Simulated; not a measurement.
Reference: WS2 (R3m), PBEsol+D3BJ with spin-orbit coupling, rigid bands (plane waves, PAW); axes and stresses refer to this cell.

```
CELL_PARAMETERS angstrom
      1.56016     0.90076     5.83965
     -1.56016     0.90076     5.83965
      0.00000    -1.80152     5.83965
ATOMIC_POSITIONS crystal
  W  0.00064 0.00064 0.00064
  S  0.42357 0.42357 0.42357
  S  0.24449 0.24449 0.24449
```

The hole mass along x comes out as 0.46 mₑ and the electron conductivity mass comes out as 0.47 mₑ. The hole mass along z comes out as 0.92 mₑ.

Q: Change: biaxial stress xx = yy = -2 GPa (compression positive). What happens to hole mass along x, electron conductivity mass, hole mass along z?

A: hole mass along x decreases to 0.43 mₑ; electron conductivity mass goes up to 0.49 mₑ; hole mass along z increases to 0.98 mₑ.

Q: Change: biaxial stress xx = yy = 2 GPa (compression positive). What happens to hole mass along x, electron conductivity mass, hole mass along z?

A: hole mass along x grows to 0.49 mₑ; electron conductivity mass shrinks to 0.45 mₑ; hole mass along z shrinks to 0.87 mₑ.

Masses are for dilute carriers at 300 K, harmonic means over directions unless an axis is named. Stresses and pressures are the targets of the relaxation.  The structure type is held under load, also where the real crystal would transform.

WS2 (R3m) is not the form stable at room temperature and pressure; it is a metastable, high-pressure, high- or low-temperature or hypothetical form. PBEsol with a dispersion correction tends to overbind, so the cell can be several per cent short, in bad cases over ten, which usually narrows a gap: WS2 (R3m).
